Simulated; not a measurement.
Start from BN (space group P6_3/mmc, No. 194; a = 2.506 Å, c = 6.615 Å; layered, stacked along the Cartesian z axis). Axes: x lies along a and z along c of the hexagonal cell.

All numbers come from DFT with PBE-D3(BJ), PAW potentials and a 420 eV plane-wave cutoff, without spin-orbit coupling.

It is then changed as follows: the cell is stretched by 1.80 % along x with no lateral relaxation; the atoms relax in the strained cell.

### Question
Predict the stress tensor and what it implies for the stiffness.

### Answer
Stress of the strained cell less that of the base (GPa, compression positive):
```
 -15.08    0.00    0.00
   0.00   -3.37    0.00
   0.00    0.00    0.03
```

Then −Δσ_ii/ε with ε = 0.0180 gives secant stiffness values (nonlinear terms included at this strain): C11 ≈ 838 GPa and C12 ≈ 187 GPa.

As a check, the harmonic strain energy −½ V₀ Δσ:ε is 7.6 meV/atom; the computed energy rise is 7.7 meV/atom.

Stability against distortions was not tested.
